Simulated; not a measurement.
We consider ZrSiO₄ (I4₁/amd, No. 141), described by LDA (PAW).

Numerical settings: plane-wave cutoff 520 eV, 8×8×8 k mesh, scalar-relativistic PAW data made under PBE.

Computed at the level's own relaxed cell.

Elastic tensor (GPa, Voigt notation, ions relaxed):

```
  437.4    74.3   157.2     0.0     0.0     0.0
   74.3   437.4   157.2     0.0     0.0     0.0
  157.2   157.2   491.7     0.0     0.0     0.0
    0.0     0.0     0.0   108.6     0.0     0.0
    0.0     0.0     0.0     0.0   108.6     0.0
    0.0     0.0     0.0     0.0     0.0    46.7
```

Work out the Voigt, Reuss and Hill averages of the bulk and shear moduli, Young's modulus and Poisson's ratio from the printed constants.

K_V = [C11 + C22 + C33 + 2(C12 + C13 + C23)]/9 = [1366.5 + 2 × 388.7]/9 = 238.2 GPa. G_V = [1366.5 − 388.7 + 3 × 263.9]/15 = 118.0 GPa. From the compliances S = C⁻¹, K_R = 233.4 and G_R = 95.4 GPa. Hill means: K = 235.8, G = 106.7 GPa. E = 9KG/(3K + G) = 278 GPa, ν = (3K − 2G)/(6K + 2G) = 0.30, K/G = 2.21.

Computed values are for the static lattice.
